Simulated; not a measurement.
## Molecules adsorbed on Si(111):H with two OH

Surface: Si(111) 1x1 surface, 6 top atoms, 3 bilayers, bottom bilayer H-capped and fixed, every top atom capped by H; cell 11.5 x 6.6 Å; two neighbouring H replaced by OH; about 7 Å thick over the host's atoms, 18 atoms held. Computed with PBE-D3(BJ) (plane waves to 420 eV, PAW). Energies are static, against the free molecule and the relaxed surface, one molecule a surface cell, each from one prepared geometry; negative means bound. Cells are small and meshes coarse, so shifts of a tenth of an eV are possible. Spin was allowed only where an open shell was expected (on metallic slabs mostly not); no spin-orbit coupling or Hubbard U.

```tsv
molecule	D3 part (eV)	adsorption energy (eV)
SiCl4	-0.36	-0.35
TiCl4	-0.66	-0.61
ZrCl4	-0.69	-0.92
HfCl4	-0.68	-0.89
Si2Cl6	-0.46	-0.45
SnCl4	-0.61	?
```

Fit the adsorption energy against its dispersion part for the complete rows, predict the missing entry, and say how much of the binding the dispersion term explains on this surface.

Means: D3 part -0.570, adsorption energy -0.644 eV; sum of products of deviations 0.1402, sum of squared deviations of the D3 part 0.0908; slope 1.54, intercept 0.24 eV, scatter 0.10 eV (root mean square). Prediction: 1.54 x (-0.61) + (0.24) = -0.70 eV; computed: -0.55 eV, a miss of 0.15 eV. The line accounts for 83 % of the variance of the fitted rows, which is the spread between molecules and not the share of the binding. By the table, the D3 part supplies all of the binding of SiCl4, TiCl4 and Si2Cl6, and most of that of ZrCl4 and HfCl4, which stay bound without it.
